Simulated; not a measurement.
The slab is Si(100) 2x1 dimer surface, one row of 4 dimers, 5 layers, bottom layer H-capped and fixed, every top atom capped by H; cell 7.7 x 15.3 Å; two neighbouring H replaced by SH; about 5 Å thick over the host's atoms, 24 atoms held; the lower dihydride is canted and the layers over it are shifted sideways by a few tenths of an Å, alike in all states. These are PBE-D3(BJ) (plane waves to 420 eV, PAW) values and carry that method's errors. k mesh 2 x 1 x 1. The slab states were run without spin polarisation. No Hubbard U. Slab thickness, cell and mesh are as stated and are not converged limits. Energies are static: no zero-point or thermal part. Each state was relaxed from one prepared geometry.

End state of this step: the surface fragment of DMZ exchanges a second ligand with a neighbouring S-H group. Atoms near the product:

```csv
atom,x (Å),y (Å),z (Å)
Si(3),-3.594,4.480,7.611
H(30),1.131,4.466,9.014
H(31),-3.054,4.467,9.011
S(62),-3.096,8.271,9.692
S(64),1.191,8.312,9.692
H(65),0.169,5.706,11.181
Zn(a0),-0.953,8.272,9.524
C(a5),-0.794,5.213,11.354
H(a6),-1.387,5.792,12.071
H(a7),-1.345,5.137,10.409
H(a8),-0.622,4.207,11.752
```

**Question.** What energy does it take to move CH4 into the gas, one a cell, with the surface relaxed behind it, and what are its closest contacts before it leaves?

**Answer.** 0.15 eV. Its closest contacts to the rest of the cell: H(a7)...H(31) 2.31 Å, H(65)...H(30) 2.68 Å, H(a7)...H(30) 2.92 Å.

Here DMZ is dimethylzinc.
